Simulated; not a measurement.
**BeS (model structure, started from the litharge type, relaxed to flat square layers of alternating Be and S, P4/mmm, No. 123, 2 atoms in the cell of the a and c below): properties by level of theory**

| level (code) | lattice constant a (Å) | lattice parameter c (Å) | enthalpy of formation (eV/atom) |
|---|---|---|---|
| PBE | 3.074 | 5.379 | -0.254 |
| PBEsol | 3.057 | 4.735 | -0.248 |
| PBE-D3(BJ) | 3.051 | 3.972 | -0.164 |

The program's density-functional and Hartree–Fock values are scalar-relativistic unless marked +SOC, with PAW data made under PBE.

A model structure was made by putting elements into a prototype or built by hand; it is no filed structure, need not be a known phase, and can be a saddle point held by its symmetry.

The program is a code for electronic structure.
